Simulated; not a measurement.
**One base run on Ta (Im-3m, 1 atom in the cell) and variants with one to four settings moved**

```
Ta
1.0
   -1.61670     1.61670     1.61670
    1.61670    -1.61670     1.61670
    1.61670     1.61670    -1.61670
Ta
1
Cartesian
  0.00000   0.00000   0.00000
```

Base run A: PBE, PAW files, self-consistent single point.

Its settings: kpoints.mp_grid.grid = 10 10 10; hamiltonian.xc = pbe; hamiltonian.pseudopotentials = {kind: paw} (an earlier, softer set of the program's PAW files); scf.occupations.method = methfessel_paxton; scf.occupations.width = 0.136 eV.

The starting cell comes from a database of computed structures (which also holds hypothetical and non-ambient phases and stackings), without a prior relaxation at this level. Its lattice was rescaled by a random factor within 2.5 % of one. Spin polarisation is off. In the base run, with a pressure of about 20 GPa the cell is away from its equilibrium volume at this level. The program's pressure includes its estimate of the finite-basis (Pulay) stress.

ΔF is the free energy per atom less that of run A. A dash stands where there is no value to compare (another energy zero or no entropy term, no result, no spin, no clean gap, or a mesh too coarse for one). Absolute energies have different zeros for different potentials, functionals, Hubbard and dispersion terms and are not compared across them.

Runs:
- B: kpoints.mp_grid.grid: 10 10 10 → 35 35 35
- C: crystal.symmetry.detect: default → false
- D: hamiltonian.xc: pbe → lda; hamiltonian.pseudopotentials: {kind: paw} (an earlier, softer set of the program's PAW files) → {kind: paw_fr}; magnetization.noncollinear: default → true; magnetization.spin_orbit: default → true [LDA (PW92) with spin-orbit coupling, on PAW files made with PBE]
- E: scf.occupations.width: 0.136 eV → 0.3 eV
- F: scf.occupations.width: 0.136 eV → 0.03 eV
- G: scf.occupations.method: methfessel_paxton → fermi_dirac; scf.occupations.width: 0.136 eV → 0.2 eV
- H: scf.mixing.algorithm: default (the program chose MSR1) → broyden; scf.mixing.beta: default → 0.9
- I: scf.mixing.algorithm: default (the program chose MSR1) → anderson
- J: scf.mixing.preconditioner: default (the program chose none) → none

```csv
run,ΔF (meV/atom),pressure (GPa),k-points
A,0.00,20.27,47
B,-17.0,17.69,1140
C,0.00,20.27,504
D,–,6.46,47
E,0.05,19.79,47
F,0.14,20.32,47
G,-88.6,19.29,47
H,0.00,20.27,47
I,0.00,20.27,47
J,0.00,20.27,47
```

Run G against A: The free energy drops by 88.6 meV/atom and the pressure goes from 20.27 to 19.29 GPa.

Run D against A: The pressure goes from 20.27 to 6.46 GPa.

Run B against A: The free energy falls by 17.0 meV/atom and the pressure goes from 20.27 to 17.69 GPa. The 10 × 10 × 10 mesh is thus not converged, and its error in the pressure is larger than the shifts that the smearing changes (E, F and G) give on it.

Keys are those of the program.
